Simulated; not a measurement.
Start from BaTe in the rock salt structure (space group Fm-3m, No. 225; a = 7.065 Å).

(Cell as relaxed with PBE.)

Levels (PAW): PBE (420 eV, no spin-orbit coupling); PBEsol (420 eV, spin-orbit coupling left out).

Each level relaxes its own structure.

```csv
base,PBE,PBEsol
volume per atom,44.08 Å³,41.81 Å³
lattice parameter a,706.5 pm,694.1 pm
band gap,1.66 eV,1.46 eV
```

The change: a hydrostatic pressure of 0.3 GPa.

| quantity | PBE | PBEsol |
|---|---|---|
| electron mass | 1.3 mₑ along k, 0.28 mₑ across (at X) | ? |
| lattice parameter a | 704.1 pm | ? |
| hole mass (degenerate bands, along [100]) | 0.16, 1.3, 1.3 mₑ (at Γ) | ? |

### Question
Given the PBE results, estimate those of PBEsol.

### Answer

- electron mass, PBEsol: 1.3 mₑ along k, 0.26 mₑ across (at X)
- lattice parameter a, PBEsol: 691.9 pm
- hole mass (degenerate bands, along [100]), PBEsol: 0.15, 1.2, 1.2 mₑ (at Γ)

PBE's lattice parameter a lies 12.2 pm above PBEsol's (1.8 %). Neither level is exact; PBEsol is the comparison here, not a measurement.

Spin-orbit coupling, missing from the scalar runs, can matter with Te. Load acts through the strain it causes; cell and atoms are relaxed under it. Masses are band curvatures over ±0.01 Å⁻¹ around the edge. Along k means along the line from Γ to the band edge. Whether these cells are dynamically stable was not tested.
